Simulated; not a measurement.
# A computed series for SiC: thickness series

Base system: SiC in the zinc blende structure (space group F-43m, No. 216; a = 4.356 Å). Axes: x, y, z lie along the cube axes.

Free-standing slabs (2 atom(s) a layer) normal to [110] with 15 Å of vacuum; in-plane cell held at bulk.

Calculations: DFT with r2SCAN, PAW potentials and a 500 eV plane-wave cutoff, spin-orbit coupling left out.

Candidates:
(a) 6 layers
(b) 4 layers
(c) 7 layers

Before the change:

- Band gap: 1.71 eV

Task: Order them by band gap, lowest first.

Result: (c) 7 layers (0.25 eV), (a) 6 layers (0.71 eV), (b) 4 layers (0.94 eV)

No phonon test of stability was made. The slabs' surfaces are bare: their outermost atoms have three neighbours instead of four, and the dangling bonds give surface states that can make the gap smaller than in the bulk. The gaps are therefore those of unpassivated films, not of bulk SiC.
